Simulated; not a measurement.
Worked calculations on one periodic cell of amorphous Si₃₀N₄₁Al: Si30N41Al, 72 atoms, volume 809.2 Å³, made by a melt-quench on the CHGNet potential and relaxed with DFT. N atoms were pushed apart under 1.9 Å during the dynamics, to hinder bonds among them. It is a model cell: composition and starting density were chosen by hand, and all elements were melted together. Cycles of charging were run to anneal it. Computed with PBE, scalar-relativistic without spin-orbit coupling (plane waves to 420 eV, PAW). Sampling: a 2×2×2 Γ-centred mesh; Fermi-Dirac width 0.02 eV; no spin polarisation. Its volume was held where the quench left it, its shape was free, and it stands at a mean pressure of 3.9 GPa with stress components up to 4.1 GPa; the relaxation ran on the zone centre alone. Its density went from a set 2.96 to 2.96 g/cm³. The cell is small and was quenched far faster than a real film, so it is one sample of the glass.

**Question.** Count formal charges (Si +4, N -3, Al +3). What does the count lead one to expect at the Fermi level, and what does the calculation give?

**Answer.** 30 × (+4) + 41 × (-3) + 1 × (+3) = 0. The charges balance, so the anion-derived valence states can be full and a gap can open. On this mesh the highest filled and lowest empty level lie 2.31 eV apart, the PBE gap of this cell, with a localised state at one edge or both.

Four energies for a hole at PBE on the zone centre alone (charged cells in a uniform background, spin-polarised): neutral at the neutral geometry -35406.139 eV; charged at the neutral geometry -35413.523 eV; charged and relaxed -35413.712 eV; neutral at the charged geometry -35405.526 eV.

**Question.** Find the two relaxation energies and their sum, the reorganisation energy.

**Answer.** On charging: -35413.523 − (-35413.712) = 0.189 eV. On discharging: -35405.526 − (-35406.139) = 0.613 eV. The sum is 0.802 eV. The carrier's level spreads over 5 of the 72 atoms' worth, so it counts as localised, most on one N atom with neighbours Si 1.75 Å, Si 1.80 Å, Si 1.82 Å (neutral geometry). The values are uncorrected: the image energy of a point charge in this cell, 2.84 × 14.40 / (2 × 9.3) = 2.2 eV before screening, is screened by electrons alone at the fixed geometry and by ions too after relaxing, and the carrier can be spread before it relaxes, so each term can be off by up to that value times 1/ε∞, some tenths of an eV. PBE's self-interaction favours spread-out carriers, so a hybrid can localise more.
